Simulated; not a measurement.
# PBE against r2SCAN: SiC, uniaxial strain ε_xx = −5.14 %

Consider SiC in the zinc blende structure (space group F-43m, No. 216; a = 4.3797 Å). Axes: x, y, z lie along the cube axes.

(Cell as relaxed with PBE.)

Levels (PAW, earlier PAW set): PBE (420 eV, scalar-relativistic without spin-orbit coupling); r2SCAN (500 eV, no spin-orbit coupling).

Each level relaxes its own structure.

| base | PBE | r2SCAN |
|---|---|---|
| volume per atom | 10.50 Å³ | 10.34 Å³ |
| lattice parameter a | 438.0 pm | 435.7 pm |
| band gap | 1.37 eV | 1.71 eV |

It is then changed as follows: uniaxial strain ε_xx = −5.14 %, all other strain components held at zero, atoms relaxed at fixed cell.

| quantity | PBE | r2SCAN |
|---|---|---|
| stress (xx, yy, zz, yz, xz, xy; compression positive) | (20.22, 8.20, 8.20, 0.00, 0.00, 0.00) GPa | (21.83, 8.63, 8.63, 0.00, 0.00, 0.00) GPa |
| electron mass | 0.60 mₑ along k, 0.24 mₑ across (at X) | 0.56 mₑ along k, 0.24 mₑ across (at X) |
| valence-band top at Γ (three highest levels, from the VBM) | 0.00, -0.33, -0.33 eV | 0.00, -0.35, -0.35 eV |
| energy relative to the base (free energy F) | +34 meV/atom | +36 meV/atom |
| smallest direct gap | 4.53 eV | 5.06 eV |

PBE's energy relative to the base lies 2.1 meV/atom below r2SCAN's; PBE's smallest direct gap lies 0.53 eV below r2SCAN's. Neither level is exact; r2SCAN is the comparison here, not a measurement.

Masses are band curvatures over ±0.01 Å⁻¹ around the edge. Along k means along the line from Γ to the band edge. No phonon test of stability was made.
